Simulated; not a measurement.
## Effect of uniaxial strain ε_xx = +0.53 % on GaN

Start from GaN in the zinc blende structure (space group F-43m, No. 216; a = 4.5485 Å). Axes: x, y, z lie along the cube axes.

One thing is altered: the cell is stretched by 0.53 % along x with no lateral relaxation; the atoms relax in the strained cell.

All numbers come from PBE (plane waves to 420 eV, PAW, no spin-orbit coupling). k-mesh 12×12×12 (Γ-centred); smearing 0.05 eV (Fermi–Dirac).

- Space group = I-4m2 (No. 119) (base F-43m (No. 216))
- Shortest interatomic distance = 1.973 Å (base 1.970 Å)
- Energy relative to the base (free energy F) = +0.3 meV/atom
- Pressure (mean of the normal stresses, compression positive) = -0.90 GPa (base 0.00 GPa)
- Band gap = 1.50 eV (base 1.54 eV)
- Gap character = direct at Γ (base direct at Γ)
- Electron mass = 0.14 mₑ (at Γ) (base 0.14 mₑ (at Γ))
- Valence-band top at Γ (three highest levels, from the VBM) = 0.00, 0.00, -0.02 eV (base 0.00, 0.00, 0.00 eV)
- Stress (xx, yy, zz, yz, xz, xy; compression positive) = (-1.33, -0.68, -0.68, 0.00, 0.00, 0.00) GPa

Masses are band curvatures over ±0.01 Å⁻¹ around the edge. Stability against distortions was not tested. This is not the structure that GaN has at room temperature and ambient pressure. Labels are those of the standard path for the cell's own space group.

The program is a first-principles code.
